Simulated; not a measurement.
Adsorption energy and surface dipole of H on the (100) surface of silicon (p(2x2) alternately buckled dimers; a constructed slab, bottom: dihydride, held), one in a cell of 60 Å², started at the site 'top Si', worked from the runs' numbers; total energies count from the potentials' own zero.

All values below come from PBE (plane waves to 420 eV, PAW).

Model: 41-atom slab, 10.6 Å thick at the start with caps and adatoms under the adsorbate (thin: gaps and levels are the slab's own), 3x3x1 mesh, Fermi-Dirac 0.01 eV, dipole correction, 20 atoms held, the rest relaxed; symmetry of the start imposed; spin-polarised, ending with about 0.3 μB a cell, a value that depends on the mesh; orders that need a larger cell were not tried, no spin-orbit, no U, no dispersion correction. The slab shows no gap over 0.04 eV on its mesh. At the end it is bonded to Si. In PBE it is, or lies within 0.03 eV of, the lowest of the starts that converged.

```json
[
 {"quantity": "slab with the adsorbate", "value": "-20482.953 eV"},
 {"quantity": "clean slab, same cell and mesh", "value": "-20466.367 eV"},
 {"quantity": "reference, ½ H2(g)", "value": "-15.872 eV"},
 {"quantity": "area of the cell", "value": "59.84 Å²"},
 {"quantity": "change of the step from the bottom to the top vacuum level", "value": "-0.168 eV"}
]
```

**Question.** What is the adsorption energy against this reference?

**Answer.** E(slab + adsorbate) − E(slab) − E(reference) = -0.71 eV, so in this state the adsorbate is more stable than in the reference, at a coverage of 1.67 a nm².

**Question.** What dipole does adsorption add to the slab along the outward normal (Helmholtz relation, ε₀ = 0.005526 e/(V·Å))?

**Answer.** p = −ε₀·A·ΔV = 0.056 e·Å = 0.27 D; its positive end points to the vacuum, which lowers the vacuum level.
